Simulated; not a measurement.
Take Mo in the bcc (W type) structure (space group Im-3m, No. 229) as the base.

Mo has the cubic space group Im-3m (No. 229), the bcc (W type) structure, Pearson symbol cI2. Conventional cell: a = 3.161 Å, b = 3.161 Å, c = 3.161 Å, α = 90.00°, β = 90.00°, γ = 90.00°. Mo on 2a sees 8 Mo at 2.737 Å and 6 Mo at 3.161 Å. (Neighbours: up to the widest gap in distance over summed covalent radii, below 1.35, at either atom.)
(The calculation used a cell of 1 atom; values per cell refer to that cell.)

The other end (x = 1) is Cr in the bcc (W type) structure (space group Im-3m, No. 229; non-magnetic): 11.55 Å³/atom, gap zero.

All numbers come from plane-wave PAW DFT at the PBE level (unnamed code 420 eV), no SOC, earlier PAW set.

For the base:

```
Quantity                           Result
-----------------------------  ----------
Shortest interatomic distance  5.173 bohr
Band gap                             zero
```

Modification: a fraction x = 0.333 of the Mo sites is given to Cr, ordered in a cell of 3 atoms (starting symmetry P-3m1) and fully relaxed.

Starting cell:

```
CELL_PARAMETERS angstrom
     -1.53175     1.53175     1.53175
     -3.06350    -3.06350     0.00000
      3.06350     0.00000     3.06350
ATOMIC_POSITIONS crystal
  Mo 0.00000 0.00000 0.00000
  Cr 0.66667 0.33333 0.66667
  Mo 0.33333 0.66667 0.33333
```

**Question.** How does this affect the shortest interatomic distance, band gap and mixing energy?

**Answer.** The shortest interatomic distance falls by 0.155 bohr (5.173 bohr → 5.018 bohr); the band gap stays zero; the mixing energy amounts to +0.08 eV/atom (to 0.01 eV only: unlike meshes or grids).

Each cell is one ordered arrangement of few atoms, which overstates ordering effects compared with a random alloy. No phonon test of stability was made. Starting moments died away, wholly or in part, for x(Cr) = 0.333, 3 atoms, P-3m1 and Mo → Cr; another magnetic solution may exist. All final runs are without spin polarisation. Real Cr is antiferromagnetic at low temperature and ambient pressure, an order that this cell doesn't hold.
